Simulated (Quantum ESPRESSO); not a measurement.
Worked example: self-consistent single point of LaNO₄ (Pmmn, 12 atoms in the cell) in Quantum ESPRESSO

Method of the run: LDA (PZ), GBRV 1.5 ultrasoft (LDA) pseudopotentials (plane waves; Quantum ESPRESSO 7.5).

Input:

```fortran
&CONTROL
  calculation = 'scf'
  prefix = 'LaNO4'
  outdir = './work'
  pseudo_dir = './'
  tprnfor = .true.
  tstress = .true.
/
&SYSTEM
  ibrav = 0
  nat = 12
  ntyp = 3
  ecutwfc = 40
  ecutrho = 200
  occupations = 'smearing'
  smearing = 'gauss'
  degauss = 0.0036749
/
&ELECTRONS
  conv_thr = 1.0d-10
  mixing_beta = 0.7
/
ATOMIC_SPECIES
La   138.9055  la_lda_v1.uspp.F.UPF
N     14.0070  n_lda_v1.2.uspp.F.UPF
O     15.9990  o_lda_v1.2.uspp.F.UPF
ATOMIC_POSITIONS {crystal}
La    0.50000000    0.50000000    0.13029000
La    0.00000000    0.00000000    0.86971000
N     0.50000000    0.50000000    0.63101000
N     0.00000000    0.00000000    0.36899000
O     0.50000000    0.50000000    0.47764000
O     0.00000000    0.00000000    0.52236000
O     0.00000000    0.50000000    0.97196000
O     0.50000000    0.00000000    0.02804000
O     0.00000000    0.22713000    0.28748000
O     0.00000000    0.77287000    0.28748000
O     0.50000000    0.27287000    0.71252000
O     0.50000000    0.72713000    0.71252000
K_POINTS {automatic}
4 4 2  0 0 0
CELL_PARAMETERS {angstrom}
   4.02486000     0.00000000     0.00000000
   0.00000000     4.77072000     0.00000000
   0.00000000     0.00000000     8.02680000
```

Log, with long lists cut:

```
     Message from routine setup:
     using ibrav=0 with symmetry is DISCOURAGED, use correct ibrav instead
     G-vector sticks info
     --------------------
     sticks:   dense  smooth     PW     G-vecs:    dense   smooth      PW
     Sum        1095     875    255                49675    35619    5755

     bravais-lattice index     =            0
     lattice parameter (alat)  =       7.6059  a.u.
     unit-cell volume          =    1040.0968 (a.u.)^3
     number of atoms/cell      =           12
     number of atomic types    =            3
     number of electrons       =        80.00
     number of Kohn-Sham states=           48
     kinetic-energy cutoff     =      40.0000  Ry
     charge density cutoff     =     200.0000  Ry
     scf convergence threshold =      1.0E-10
     mixing beta               =       0.7000
     number of iterations used =            8  plain     mixing
     Exchange-correlation= SLA  PZ   NOGX NOGC
                           (   1   1   0   0   0   0   0)

     crystal axes: (cart. coord. in units of alat)
               a(1) = (   1.000000   0.000000   0.000000 )
               a(2) = (   0.000000   1.185313   0.000000 )
               a(3) = (   0.000000   0.000000   1.994305 )

     reciprocal axes: (cart. coord. in units 2 pi/alat)
               b(1) = (  1.000000  0.000000  0.000000 )
               b(2) = (  0.000000  0.843659  0.000000 )
               b(3) = (  0.000000  0.000000  0.501428 )

     ./la_lda_v1.uspp.F.UPF
     Pseudo is Ultrasoft + core correction, Zval = 11.0
     Using radial grid of  995 points,  8 beta functions with:
     Q(r) pseudized with  8 coefficients,  rinner =    1.700   1.700   1.700
                                                       1.700   1.700   1.700
                                                       1.700

     ./n_lda_v1.2.uspp.F.UPF
     Pseudo is Ultrasoft + core correction, Zval =  5.0
   [... lines left out ...]
         6        O      tau(   6) = (   0.0000000   0.0000000   1.0417454  )
         7        O      tau(   7) = (   0.0000000   0.5926566   1.9383851  )
         8        O      tau(   8) = (   0.5000000   0.0000000   0.0559203  )
         9        O      tau(   9) = (   0.0000000   0.2692202   0.5733229  )
        10        O      tau(  10) = (   0.0000000   0.9160931   0.5733229  )
        11        O      tau(  11) = (   0.5000000   0.3234364   1.4209825  )
        12        O      tau(  12) = (   0.5000000   0.8618768   1.4209825  )

     number of k points=    18  Gaussian smearing, width (Ry)=  0.0037
                       cart. coord. in units 2pi/alat
        k(    1) = (   0.0000000   0.0000000   0.0000000), wk =   0.0625000
        k(    2) = (   0.0000000   0.0000000  -0.2507139), wk =   0.0625000
        k(    3) = (   0.0000000   0.2109147   0.0000000), wk =   0.1250000
   [... 15 lines left out ...]

     Dense  grid:    49675 G-vectors     FFT dimensions: (  36,  48,  72)

     Smooth grid:    35619 G-vectors     FFT dimensions: (  32,  40,  64)

     Initial potential from superposition of free atoms

     starting charge      79.9427, renormalised to      80.0000

     negative rho (up, down):  1.674E-01 0.000E+00
     Self-consistent Calculation

     iteration #  1     ecut=    40.00 Ry     beta= 0.70
     Davidson diagonalization with overlap
     ethr =  1.00E-02,  avg # of iterations =  2.0

     negative rho (up, down):  1.615E-01 0.000E+00

     total energy              =    -501.60914935 Ry
     estimated scf accuracy    <       3.28806026 Ry

     iteration #  2     ecut=    40.00 Ry     beta= 0.70
     Davidson diagonalization with overlap
     ethr =  4.11E-03,  avg # of iterations =  5.9

     negative rho (up, down):  1.300E-01 0.000E+00

     total energy              =    -499.19450889 Ry
     estimated scf accuracy    <      23.52689768 Ry

     iteration #  3     ecut=    40.00 Ry     beta= 0.70
     Davidson diagonalization with overlap
     ethr =  4.11E-03,  avg # of iterations =  5.4

     negative rho (up, down):  1.140E-01 0.000E+00

     total energy              =    -503.06046620 Ry
     estimated scf accuracy    <       2.82757486 Ry

   [... 11 blocks of this kind left out ...]

     iteration # 15     ecut=    40.00 Ry     beta= 0.70
     Davidson diagonalization with overlap
     ethr =  8.26E-11,  avg # of iterations =  4.1

     negative rho (up, down):  1.296E-01 0.000E+00

     total energy              =    -503.36728344 Ry
     estimated scf accuracy    <          3.4E-09 Ry

     iteration # 16     ecut=    40.00 Ry     beta= 0.70
     Davidson diagonalization with overlap
     ethr =  4.21E-12,  avg # of iterations =  4.0

     negative rho (up, down):  1.296E-01 0.000E+00
     End of self-consistent calculation

          k = 0.0000 0.0000 0.0000 (  4443 PWs)   bands (ev):

   -23.7504 -23.5661 -19.6462 -19.5109 -14.2861 -14.2173 -13.7786 -13.7277
    -9.7198  -8.8974  -7.6927  -7.4919  -7.0799  -7.0624  -7.0169  -6.3860
    -3.6544  -3.4698  -2.0716  -1.7809  -1.6406  -1.1336  -1.0868  -1.0856
     3.2460   3.2779   3.5997   3.6376   3.8059   3.8796   4.3448   4.8545
     4.8848   5.0102   5.0570   5.5887   5.6414   5.8093   6.1216   6.4003
     8.8021   9.8843  10.8548  10.9865  11.1848  11.2527  11.3425  11.3794

          k = 0.0000 0.0000-0.2507 (  4442 PWs)   bands (ev):

   -23.7493 -23.5672 -19.6489 -19.5087 -14.2771 -14.2204 -13.7747 -13.7316
    -9.7164  -8.9098  -7.6960  -7.4890  -7.1778  -7.0833  -7.0581  -6.2032
    -3.6671  -3.4425  -2.0810  -1.7581  -1.6277  -1.1422  -1.1311  -1.0293
     2.6933   3.6258   3.7119   3.8014   3.8275   3.8573   4.1879   4.8544
     4.8812   4.9136   5.1112   5.4835   5.6121   5.9851   6.0642   6.4085
     8.8608   9.8012  10.8560  11.0115  11.2053  11.2291  11.3416  11.3420

   [... 16 blocks of this kind left out ...]

     the Fermi energy is     7.4122 ev

!    total energy              =    -503.36728344 Ry
     estimated scf accuracy    <          8.2E-11 Ry
     smearing contrib. (-TS)   =      -0.00000000 Ry
     internal energy E=F+TS    =    -503.36728344 Ry

     The total energy is F=E-TS. E is the sum of the following terms:
     one-electron contribution =    -128.35536400 Ry
     hartree contribution      =     109.27392914 Ry
     xc contribution           =    -165.69757037 Ry
     ewald contribution        =    -318.58827820 Ry

     convergence has been achieved in  16 iterations

     negative rho (up, down):  1.296E-01 0.000E+00

     Forces acting on atoms (cartesian axes, Ry/au):

     atom    1 type  1   force =     0.00000000    0.00000000   -0.00149051
     atom    2 type  1   force =     0.00000000    0.00000000    0.00149051
     atom    3 type  2   force =     0.00000000    0.00000000   -0.00357239
     atom    4 type  2   force =     0.00000000    0.00000000    0.00357239
     atom    5 type  3   force =     0.00000000    0.00000000    0.01704990
     atom    6 type  3   force =     0.00000000    0.00000000   -0.01704990
     atom    7 type  3   force =     0.00000000    0.00000000    0.00371605
     atom    8 type  3   force =     0.00000000    0.00000000   -0.00371605
     atom    9 type  3   force =     0.00000000   -0.00929559    0.00537778
     atom   10 type  3   force =     0.00000000    0.00929559    0.00537778
     atom   11 type  3   force =     0.00000000    0.00929559   -0.00537778
     atom   12 type  3   force =     0.00000000   -0.00929559   -0.00537778

     Total force =     0.033171     Total SCF correction =     0.000039

     negative rho (up, down):  1.296E-01 0.000E+00
          total   stress  (Ry/bohr**3)                   (kbar)     P=      -57.62
  -0.00033961   0.00000000   0.00000000          -49.96        0.00        0.00
   0.00000000  -0.00041838   0.00000000            0.00      -61.55        0.00
   0.00000000   0.00000000  -0.00041714            0.00        0.00      -61.36

   JOB DONE.
```

The run converged in 16 iterations.

The starting cell comes from a database of computed structures (which also holds hypothetical and non-ambient phases and stackings), without a prior relaxation at this level. With a pressure of about -6 GPa the cell is away from its equilibrium volume at this level.

Cost on one core of a shared machine: roughly 3 min.
